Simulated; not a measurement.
A working input for a (100) slab of PdIn (cut from a parent of space group no. 221; 4 atoms in the cell) (DFT, PBE, plane waves, PAW files):

Input:
```yaml
# InPd
crystal:
  lattice:
    - [3.250000, 0.000000, 0.000000]
    - [0.000000, 3.250000, 0.000000]
    - [0.000000, 0.000000, 14.875000]
  atoms:
    - { symbol: In, position_ang: [1.589471, 1.707726, 5.000856] }
    - { symbol: In, position_ang: [1.587206, 1.511731, 8.291593] }
    - { symbol: Pd, position_ang: [0.012997, 0.060041, 6.629193] }
    - { symbol: Pd, position_ang: [0.060326, -0.029497, 9.828344] }
basis:
  ecutwfc: 420.0
kpoints:
  mp_grid: { grid: [13, 13, 1] }
hamiltonian:
  xc: pbe
  pseudopotentials: { paw: { folder: ./paw }, kind: paw }
scf:
  occupations: { method: fermi_dirac, width: 0.1 }
output:
  forces: true
  eigenvalues: true
  stress: true
```

The run converged in 10 iterations: free energy E − TS (on the zero of these files) -25141.9497 eV; Fermi level (on the code's own zero) 5.02 eV; pressure averaged over the cell with its vacuum 0.75 GPa; largest force (vector length) 1.061 eV/Å. Each of these slips is then made, one at a time:

(1)
```diff
-  xc: pbe
+  xc: PBE96
```

(2)
```diff
-  mp_grid: { grid: [13, 13, 1] }
+  mp_grid: { grid: [4, 4, 1] }
-  occupations: { method: fermi_dirac, width: 0.1 }
+  occupations: { method: fermi_dirac, width: 0.001 }
```

(3)
```diff
+  convergence: { dr2_threshold: 1.0e-02 eV }
```

**Question.** What happens in each case?

**Answer.** 
(1) A value that the program does not know. The program stopped before any SCF iteration.
```
Error: YAML parse error: error: line 17 column 7: hamiltonian.xc: unknown variant `PBE96`, expected one of `lda`, `lda-pw`, `pw92`, `pbe`, `pbesol`, `rpbe`, `revpbe`, `blyp`, `pbe0`, `revpbe0`, `b3lyp`, `b3lyp5`, `hse06`, `wpbeh`, `hiss`, `lc_wpbe`, `cam_b3lyp`, `hf`, `r2scan`, `r2scanh`, `r2scan0`, `r2scan50`
  --> <input>:17:7
   |
15  [...]
```

(2) A very narrow smearing on a coarse mesh in a metal. The run converged in 26 iterations without an error; against the sound input the free energy goes up by 3.5 meV/atom and the largest force goes from 1.061 to 1.000 eV/Å.

(3) A convergence threshold that is too loose. The run converged in 5 iterations, and against the sound input the free energy is nearly the same (within 1 meV/atom) and the largest force moves little (1.061 to 1.062 eV/Å).

The starting cell has typed, rounded lattice constants, without a prior relaxation at this level. The slab is cut from that crystal, and its faces are unrelaxed. Its atoms were displaced at random. Spin polarisation is off. The two faces of this cut differ, and no dipole correction was used. In the base run, forces exceed 1 eV/Å.

Left out of this page: 3 runs of the series outside the window shown, repeating another row's setting, or not comparable; 1 run of the series stopped by limits of time or memory.
